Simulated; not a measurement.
Unnamed-code run on a (111) slab of ZrO2 (cut from a parent of space group no. 225; 9 atoms in the cell): self-consistent single point.

Computed with PBE (plane waves, PAW; the unnamed code).

```
CELL_PARAMETERS angstrom
      3.61717     0.00000     0.00000
      1.80859     3.13256     0.00000
      0.00000     0.00000    21.38348
ATOMIC_POSITIONS crystal
  O  0.33333 0.33333 0.32736
  O  0.00000 0.00000 0.39641
  O  0.66667 0.66667 0.46547
  O  0.33333 0.33333 0.53453
  O  0.00000 0.00000 0.60359
  O  0.66667 0.66667 0.67264
  Zr 0.66667 0.66667 0.36188
  Zr 0.00000 0.00000 0.50000
  Zr 0.33333 0.33333 0.63811
```

Reference input (self-consistent single point, DFT, PBE, plane waves, default PAW files): basis.ecutwfc = 420 eV; kpoints.mp_grid.grid = 7 7 1; hamiltonian.xc = pbe; hamiltonian.pseudopotentials = {kind: paw} (the program's default PAW files); scf.occupations.method = fermi_dirac; scf.occupations.width = 0.01 eV. This run's input differs from it in these lines:

Unnamed-code input:
```diff
@@ -18,3 +18,3 @@
 kpoints:
-  mp_grid: { grid: [7, 7, 1] }
+  mp_grid: { grid: [6, 6, 1] }
 hamiltonian:
```

Output, abridged:

```
SCF iter   1: F=—  HF=-15970.219670 eV  |F-HF|=—  |Δ(HF+E_count)|=         —  Δρ=3.23e-3  dr2=7.09e-2  ethr=1.77e-3  ⟨swp⟩=7.9  Hψ=1415  notcnv=0
all-band conjugate gradients solve this SCF's bands
preconditioner: auto → Resta (q_TF=auto, 2.229 Å⁻¹)
SCF iter   2: F=—  HF=-15970.211583 eV  |F-HF|=—  |Δ(HF+E_count)|=   8.09e-3  Δρ=3.13e-3  dr2=1.94e-2  ethr=9.85e-5  ⟨swp⟩=3.6  Hψ=591  notcnv=0  defer=7
   [... lines left out ...]
SCF iter   5: F=—  HF=-15970.208233 eV  |F-HF|=—  |Δ(HF+E_count)|=   1.10e-4  Δρ=1.29e-4  dr2=3.10e-5  ethr=4.60e-7  ⟨swp⟩=2.9  Hψ=575  notcnv=0  defer=7
SCF iter   6: F=—  HF=-15970.208767 eV  |F-HF|=—  |Δ(HF+E_count)|=   5.34e-4  Δρ=6.10e-5  dr2=6.05e-6  ethr=4.31e-8  ⟨swp⟩=2.6  Hψ=614  notcnv=0  defer=7
SCF iter   7: F=—  HF=-15970.208768 eV  |F-HF|=—  |Δ(HF+E_count)|=   8.64e-7  Δρ=1.40e-5  dr2=2.82e-7  ethr=8.40e-9  ⟨swp⟩=2.0  Hψ=457  notcnv=0  defer=7
SCF iter   8: F=-15970.208768 eV  HF=-15970.208768 eV  |F-HF|=2.00e-8  |Δ(HF+E_count)|=   5.52e-7  Δρ=3.97e-6  dr2=3.84e-8  ethr=1.39e-10  ⟨swp⟩=13.9  Hψ=1403  notcnv=0
SCF 1 converged in 8 iterations: F = -15970.208768 eV  dr2 = 3.84e-8
Free energy (F): -15970.208768 eV
Internal energy: -15970.208768 eV  (E = F + TS)
E sigma→0 (E₀):  -15970.208768 eV
Fermi energy:    2.890053 eV
--- Forces (eV/Å), atoms counted from 1 ---
  atom   1  O     -0.00000000    -0.00000000    -0.56048969
  atom   2  O     -0.00000000     0.00000000     0.30687234
  atom   3  O      0.00000000    -0.00000000    -0.39411841
  atom   4  O     -0.00000000     0.00000000     0.39411841
  atom   5  O      0.00000000    -0.00000000    -0.30687234
  atom   6  O      0.00000000     0.00000000     0.56048969
  atom   7  Zr    -0.00000000     0.00000000     0.85624091
  atom   8  Zr     0.00000000    -0.00000000     0.00000000
  atom   9  Zr     0.00000000    -0.00000000    -0.85624091
--- Stress (GPa, compression-positive) ---
       -4.753324      -0.000000       0.000000
       -0.000000      -4.753324      -0.000000
        0.000000      -0.000000      -1.124751
  P = ⅓ Tr σ = -3.5438 GPa (-35.438 kbar)
  The stress holds the Pulay correction. Without it, at fixed plane waves, as pw.x and ABINIT print it: P = -3.8317 GPa
```

The run converged in 8 iterations. Against the reference run the free energy stays essentially unchanged (within 1 meV/atom), the largest force stays at 0.856 eV/Å and the gap on the mesh goes from 3.618 to 3.585 eV.

The starting cell has typed, rounded lattice constants, without a prior relaxation at this level. The slab is cut from that crystal, and its faces are unrelaxed. Its lattice was rescaled by up to half a per cent. Spin polarisation is off, though cut faces can carry moments; a gap of a slab can lie between surface states.
